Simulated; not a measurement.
```yaml
crystal:
  lattice:
    - [3.00776, 0.00000, 0.00000]
    - [0.00000, 4.25361, 0.00000]
    - [0.00000, 0.00000, 30.15888]
  atoms:
    - { symbol: Mg, position: [0.00000, 0.00000, 0.00044] }
    - { symbol: O, position: [0.00000, 0.50000, 0.00113] }
    - { symbol: Mg, position: [0.50000, 0.50000, 0.05084] }
    - { symbol: O, position: [0.50000, 0.00000, 0.05076] }
    - { symbol: Mg, position: [0.00000, 0.00000, 0.10049] }
    - { symbol: O, position: [0.00000, 0.50000, 0.10059] }
    - { symbol: Mg, position: [0.50000, 0.50000, 0.15047] }
    - { symbol: O, position: [0.50000, 0.00000, 0.15043] }
    - { symbol: Mg, position: [0.00000, 0.00000, 0.20028] }
    - { symbol: O, position: [0.00000, 0.50000, 0.20030] }
    - { symbol: Mg, position: [0.50000, 0.50000, 0.25016] }
    - { symbol: O, position: [0.50000, 0.00000, 0.25015] }
    - { symbol: Mg, position: [0.00000, 0.00000, 0.30001] }
    - { symbol: O, position: [0.00000, 0.50000, 0.30002] }
    - { symbol: Mg, position: [0.50000, 0.50000, 0.34987] }
    - { symbol: O, position: [0.50000, 0.00000, 0.34987] }
    - { symbol: Mg, position: [0.00000, 0.00000, 0.39973] }
    - { symbol: O, position: [0.00000, 0.50000, 0.39973] }
    - { symbol: Mg, position: [0.50000, 0.50000, 0.44959] }
    - { symbol: O, position: [0.50000, 0.00000, 0.44959] }
    - { symbol: Mg, position: [0.00000, 0.00000, 0.49945] }
    - { symbol: O, position: [0.00000, 0.50000, 0.49945] }
    - { symbol: Mg, position: [0.50000, 0.50000, 0.54931] }
    - { symbol: O, position: [0.50000, 0.00000, 0.54930] }
    - { symbol: Mg, position: [0.00000, 0.00000, 0.59916] }
    - { symbol: O, position: [0.00000, 0.50000, 0.59917] }
    - { symbol: Mg, position: [0.50000, 0.50000, 0.64904] }
    - { symbol: O, position: [0.50000, 0.00000, 0.64902] }
    - { symbol: Mg, position: [0.00000, 0.00000, 0.69885] }
    - { symbol: O, position: [0.00000, 0.50000, 0.69889] }
    - { symbol: Mg, position: [0.50000, 0.50000, 0.74883] }
    - { symbol: O, position: [0.50000, 0.00000, 0.74873] }
    - { symbol: Mg, position: [0.00000, 0.00000, 0.79848] }
    - { symbol: O, position: [0.00000, 0.50000, 0.79856] }
    - { symbol: Mg, position: [0.50000, 0.50000, 0.84888] }
    - { symbol: O, position: [0.50000, 0.00000, 0.84819] }
    - { symbol: Ga, position: [0.00000, 0.00000, 0.90269] }
    - { symbol: N, position: [0.00000, 0.50000, 0.90138] }
    - { symbol: Ga, position: [0.50000, 0.50000, 0.94663] }
    - { symbol: N, position: [0.50000, 0.00000, 0.94794] }
```

These are PBE (plane waves to 420 eV, PAW) values and carry that method's errors. No spin–orbit coupling; PBE gaps are too small against experiment. Its k-point mesh 8×6×1, Fermi–Dirac width 0.01 eV.

Task: This cell holds two materials in layers. Name them, and give its gap.

Result: A (110) superlattice of 18 layers of MgO and 2 of GaN (both in the rock salt type), in-plane lattice that of MgO; the cell holds Mg18O18Ga2N2 (GaN held in this type, which need not be the stable form).
strain of bulk GaN held on this lattice, in plane and along the normal: -0.34 %, then +0.15 %
PBE gap of the superlattice over the mesh and listed points off it: 2.14 eV
